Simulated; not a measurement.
Levels about the gap of amorphous silicon nitride (Si45N60) (105 atoms in a cell of 1223 Å³, 2.86 g/cm³; zone centre alone, so wide bands show as single levels with stretches between that a denser mesh fills), at the geometry that PBE relaxed, where it gives -5.7 GPa on a denser mesh. The participation number counts the atoms over which a state spreads; weights are charges in smoothed Voronoi cells. The levels come from a single point, so bond lengths are those of that geometry. Method of the levels: r2SCAN, scalar-relativistic without spin-orbit coupling. Sampling: the zone centre alone; Fermi-Dirac width 0.02 eV; no spin polarisation. At PBE the levels at the filled edge of the gap are localised (band-tail or defect states), and the nearest spread-out levels lie 2.9 eV apart at the zone centre.

A CHGNet melt-quench gave the starting glass, which DFT then relaxed. N atoms were pushed apart under 1.9 Å during the dynamics, to hinder bonds among them. It is the lowest in DFT energy of 2 quenches. It is a model cell: composition and starting density were chosen by hand, and all elements were melted together. No dispersion term was used. Its density started from a set value of 2.86 and ended at 2.86 g/cm³. The simulated quench (nominally 600 K/ps over its main leg) is rapid and tends to freeze in more defects than a deposited or slowly cooled glass has. Values belong to this one cell and scatter from quench to quench. The volume was held where the preparation left it, at a PBE pressure of -5.7 GPa (tension). Stress components on the final sampling reach 6.4 GPa.

| E - E(highest filled), eV | filling | participation number | largest on | weight N | weight Si |
|---|---|---|---|---|---|
| -0.63 | filled | 24.5 | N, 3 neighbours | 0.90 | 0.10 |
| -0.52 | filled | 21.7 | N, 3 neighbours | 0.91 | 0.09 |
| -0.51 | filled | 12.4 | N, 3 neighbours | 0.90 | 0.10 |
| -0.43 | filled | 16.8 | N, 3 neighbours | 0.90 | 0.10 |
| -0.31 | filled | 15.5 | N, 3 neighbours | 0.90 | 0.10 |
| -0.13 | filled | 12.5 | N, 3 neighbours | 0.90 | 0.10 |
| 0.00 | filled | 11.1 | N, 3 neighbours | 0.91 | 0.09 |
| 2.68 | empty | 39.1 | Si, 4 neighbours | 0.51 | 0.49 |
| 3.26 | empty | 16.4 | Si, 4 neighbours | 0.45 | 0.55 |
| 3.39 | empty | 25.2 | Si, 4 neighbours | 0.46 | 0.54 |
| 3.74 | empty | 37.5 | Si, 4 neighbours | 0.46 | 0.54 |
| 3.87 | empty | 40.5 | Si, 4 neighbours | 0.45 | 0.55 |
| 3.95 | empty | 48.5 | Si, 4 neighbours | 0.46 | 0.54 |
| 4.09 | empty | 36.9 | Si, 4 neighbours | 0.44 | 0.56 |

Most localised among these is the filled level at +0.00 eV, on a N atom, which has 3 neighbours (Si 1.70 Å, Si 1.74 Å, Si 1.88 Å).
